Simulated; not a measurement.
A structure of Ir-slab on GaN-ML (a run towards one local minimum of the spacing) (the planes next to the gap being Ga/N below and Ir above; GaN-ML a predicted or substrate-bound sheet, here free; layers strained to one cell) off equilibrium:

```xyz
22
Lattice="5.5548 0.0000 0.0000 -2.7774 4.8106 0.0000 0.0000 0.0000 27.7510" Properties=species:S:1:pos:R:3 pbc="T T T"
Ga     0.9258     1.6035     9.5000
Ga     0.9258     4.8106     9.5000
Ga    -1.8516     3.2071     9.5000
N     -0.9258     4.8106     9.5000
N      1.8516     3.2071     9.5000
N     -0.9258     1.6035     9.5000
Ir     0.0000     1.6035    11.6000
Ir    -1.3887     4.0088    11.6000
Ir     2.7774     1.6035    11.6000
Ir     1.3887     4.0088    11.6000
Ir     0.0000     0.0000    13.8170
Ir    -1.3887     2.4053    13.8170
Ir     2.7774     0.0000    13.8170
Ir     1.3887     2.4053    13.8170
Ir     4.1661     0.8018    16.0340
Ir     2.7774     3.2071    16.0340
Ir     1.3887     0.8018    16.0340
Ir     0.0000     3.2071    16.0340
Ir     0.0000     1.6035    18.2511
Ir    -1.3887     4.0088    18.2511
Ir     2.7774     1.6035    18.2511
Ir     1.3887     4.0088    18.2511
```

Calculation: PBE+D3(BJ) (plane waves to 420 eV, PAW). Spin–orbit coupling is left out. Its k-point mesh 9×9×1, Fermi–Dirac width 0.05 eV. A dipole correction is on.

**Question.** What forces act on the atoms (eV/Å, in the order given)?

**Answer.** 
| atom | Fx | Fy | Fz |
|---|---|---|---|
| Ga1 | 1.140 | 0.007 | -2.027 |
| Ga2 | -0.576 | 0.983 | -2.027 |
| Ga3 | -0.564 | -0.990 | -2.027 |
| N4 | -0.358 | -0.565 | -1.449 |
| N5 | -0.310 | 0.593 | -1.449 |
| N6 | 0.669 | -0.028 | -1.449 |
| Ir7 | -2.021 | 0.043 | 2.758 |
| Ir8 | 1.047 | 1.729 | 2.758 |
| Ir9 | 0.000 | 0.000 | 2.702 |
| Ir10 | 0.974 | -1.772 | 2.758 |
| Ir11 | 0.000 | 0.000 | 0.641 |
| Ir12 | -0.285 | 0.426 | 0.480 |
| Ir13 | 0.511 | 0.033 | 0.480 |
| Ir14 | -0.227 | -0.459 | 0.480 |
| Ir15 | -0.035 | -0.020 | 0.180 |
| Ir16 | 0.035 | -0.020 | 0.180 |
| Ir17 | 0.000 | 0.040 | 0.180 |
| Ir18 | 0.000 | 0.000 | -0.314 |
| Ir19 | -0.050 | 0.015 | -0.729 |
| Ir20 | 0.038 | 0.036 | -0.729 |
| Ir21 | 0.000 | 0.000 | -0.669 |
| Ir22 | 0.013 | -0.051 | -0.729 |
